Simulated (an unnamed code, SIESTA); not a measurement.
CaMg2 (P1, 6 atoms in the cell) computed with different codes at matched settings

Self-consistent single point, at a second geometry (atoms moved at random). First geometry:

```yaml
crystal:
  lattice:
    - [3.44507, 0.00000, 0.00000]
    - [-1.72253, 2.98352, 0.00000]
    - [0.00000, 0.00000, 16.88730]
  atoms:
    - { symbol: Ca, position: [0.66667, 0.33333, 0.09557] }
    - { symbol: Ca, position: [0.33333, 0.66667, 0.90443] }
    - { symbol: Mg, position: [0.33333, 0.66667, 0.26599] }
    - { symbol: Mg, position: [0.66667, 0.33333, 0.73401] }
    - { symbol: Mg, position: [0.66667, 0.33333, 0.42201] }
    - { symbol: Mg, position: [0.33333, 0.66667, 0.57799] }
```

Second geometry:
```
CELL_PARAMETERS angstrom
      3.44507     0.00000     0.00000
     -1.72253     2.98352     0.00000
      0.00000     0.00000    16.88730
ATOMIC_POSITIONS crystal
  Ca 0.66203 0.33212 0.09426
  Ca 0.35209 0.66648 0.90486
  Mg 0.29278 0.63016 0.26687
  Mg 0.67195 0.33882 0.73580
  Mg 0.68604 0.35378 0.42449
  Mg 0.33511 0.67863 0.57371
```

Shared settings, as the unnamed code writes them: kpoints.mp_grid.grid = 8 8 2; scf.occupations.method = gaussian; scf.occupations.width = 0.0073 Ry. Potentials and cutoffs stand in the table.

```
code                                                                                                                       model  ΔF from the first geometry (meV/atom)  pressure (GPa)  largest force (eV/Å)       cutoff
------  ------------------------------------------------------------------------------------------------------------------------  -------------------------------------  --------------  --------------------  -----------
SIESTA  LDA PW92, numerical atomic orbitals DZP, PseudoDojo LDA standard norm-conserving potentials (rewritten from UPF to PSML)                                    9.0            2.29                 0.531  grid 400 Ry
unnamed                                                                                      LDA (PW92), PAW files made with PBE                                      5           -1.76                 0.219      default
```

Size of the force on each atom (eV/Å): Sizes of forces hide their directions.

```tsv
code	Ca1	Ca2	Mg3	Mg4	Mg5	Mg6
SIESTA	0.517	0.418	0.340	0.531	0.249	0.342
unnamed code	0.213	0.165	0.090	0.158	0.165	0.219
```

The spread over the programs that give each value: ΔF from the first geometry within about 4 meV/atom; pressure within 4.05 GPa; largest force within 0.312 eV/Å.

SIESTA uses small atom-centred bases, whose incompleteness enters pressures, forces and empty levels differently from a plane-wave cutoff. The unnamed code's pressure is given at a fixed set of plane waves, as the other plane-wave codes print theirs.

The starting cell comes from a database of computed structures (which also holds hypothetical and non-ambient phases and stackings), without a prior relaxation at this level. It is a layered hexagonal stacking, not the C14 Laves phase in which CaMg2 crystallises. For this run, on top of that: atoms moved at random.

Left out of this page: CP2K (unsound by tests on forces, stress, charge or solver warnings).

Keys are those of the unnamed code.
